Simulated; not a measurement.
We consider cubic perovskite BaHfO3, described by PBEsol (plane waves, PAW).

Settings: plane-wave cutoff 520 eV, 6×6×6 k mesh, scalar-relativistic PAW data made under PBE.

Computed at the level's own relaxed cell.

```yaml
crystal:
  lattice:
    - [4.15771, 0.00000, 0.00000]
    - [0.00000, 4.15771, 0.00000]
    - [0.00000, 0.00000, 4.15771]
  atoms:
    - { symbol: Ba, position: [0.00000, 0.00000, 0.00000] }
    - { symbol: Hf, position: [0.50000, 0.50000, 0.50000] }
    - { symbol: O, position: [0.50000, 0.00000, 0.50000] }
    - { symbol: O, position: [0.00000, 0.50000, 0.50000] }
    - { symbol: O, position: [0.50000, 0.50000, 0.00000] }
```

Task: Give the elastic tensor (Voigt notation, GPa, ions relaxed, in the Cartesian axes of the cell as printed).

Result: 
```
  343.0    82.5    82.5     0.0     0.0     0.0
   82.5   343.0    82.5     0.0     0.0     0.0
   82.5    82.5   343.0     0.0     0.0     0.0
    0.0     0.0     0.0    92.4     0.0     0.0
    0.0     0.0     0.0     0.0    92.4     0.0
    0.0     0.0     0.0     0.0     0.0    92.4
```

Note: the relaxation could not lower the start's symmetry, so the cell can be a saddle point above a distorted one.

Spin–orbit coupling is not included.

The computed numbers hold no vibrational or temperature effects.
